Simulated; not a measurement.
# How far PBE and r2SCAN part for NbN, Nb → V

Base system: NbN in the rock salt structure (space group Fm-3m, No. 225; a = 4.421 Å).

(Cell as relaxed with PBE.)

Levels (PAW): PBE (420 eV, without spin-orbit coupling); r2SCAN (500 eV, no spin-orbit coupling).

Each level relaxes its own structure.

```
base                      PBE    r2SCAN
-------------------  --------  --------
volume per atom      10.80 Å³  10.73 Å³
lattice parameter a   4.421 Å   4.411 Å
band gap                 zero      zero
```

Now apply this change: full substitution Nb → V, then cell and atoms are relaxed.

```csv
quantity,PBE,r2SCAN
band gap,zero,zero
volume per atom,8.72 Å³,8.63 Å³
```

PBE's volume per atom lies 0.09 Å³ above r2SCAN's (1.0 %); the two agree on the band gap. Neither level is exact; r2SCAN is the comparison here, not a measurement.

The magnetic state is the one reached from the starting moments; the real material's order can differ, and small cells can't hold many antiferromagnetic ones. Stability against distortions was not tested. The two levels end in different magnetic states for VN: from a starting moment on V, PBE ends non-magnetic, while r2SCAN keeps a small ferromagnetic moment of 0.36 μB per cell, so the volumes compare unlike states. Another magnetic solution may exist. NbN was run without spin polarisation at both levels.
